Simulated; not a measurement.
Take ZrSiO4 (space group I4_1/amd, No. 141) as the base.

```
CELL_PARAMETERS angstrom
     -3.30815     3.30815     2.98835
      3.30815    -3.30815     2.98835
      3.30815     3.30815    -2.98835
ATOMIC_POSITIONS crystal
  O  0.13461 0.31897 0.81564
  O  0.61539 0.93103 0.68436
  O  0.24667 0.93103 0.31564
  O  0.50333 0.31897 0.18436
  O  0.68103 0.86539 0.18436
  O  0.06897 0.75333 0.68436
  O  0.06897 0.38461 0.31564
  O  0.68103 0.49667 0.81564
  Si 0.50000 0.50000 0.00000
  Si 0.25000 0.75000 0.50000
  Zr 0.75000 0.25000 0.50000
  Zr 0.00000 0.00000 0.00000
```

Cartesian axes are those of the cell as printed.

Computed with PBEsol (plane waves to 420 eV, PAW, no spin-orbit coupling).

For the base:

| Item | Result |
|---|---|
| Pressure | 0.00 GPa |
| Shortest interatomic distance | 3.081 bohr |

Modification: uniaxial strain ε_yy = −0.50 %, all other strain components held at zero; the atoms relax in the strained cell.

### Question
What happens to the pressure, energy relative to the base and shortest interatomic distance?

### Answer
The pressure (mean of the normal stresses, compression positive) goes from zero to 1.06 GPa; the energy goes up by 0.3 meV/atom; the shortest interatomic distance stays essentially unchanged (3.081 bohr against 3.078 bohr).

Stability against distortions was not tested.

The program is a first-principles code.
